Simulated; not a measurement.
wurtzite InP, (10-10) cell (InP held in this type, which need not be the stable form), on its own PBE lattice.

```
CELL_PARAMETERS angstrom
      4.20770     0.00000     0.00000
      0.00000     6.90156     0.00000
      0.00000     0.00000     7.28555
ATOMIC_POSITIONS crystal
  In 0.00000 0.00060 0.99996
  P  0.00000 0.37540 0.00007
  In 0.50000 0.50060 0.16671
  P  0.50000 0.87540 0.16660
  In 0.50000 0.00060 0.49996
  P  0.50000 0.37540 0.50007
  In 0.00000 0.50060 0.66671
  P  0.00000 0.87540 0.66660
```

Values marked by level come from HSE06 (plane waves to 420 eV, PAW); HSE06 with spin-orbit coupling (plane waves to 420 eV, PAW). The geometry is PBE's. Values not marked SOC have no spin–orbit coupling. Its k-point mesh 5×3×3, Fermi–Dirac width 0.01 eV. HSE06 ran on meshes of its own (5×3×3, 4×3×3); its edges and gaps are taken over the mesh and over extra points off it, mostly where PBE has its edges.

Both levels ran on one geometry but on different meshes, so the small shifts between the rows need not come from spin–orbit coupling alone.

```csv
level,mesh,gap (eV),valence edge over the mean potential (eV),conduction edge (eV)
HSE06,5×3×3,1.25,2.85,4.10
HSE06+SOC,4×3×3,1.22,2.89,4.11
```
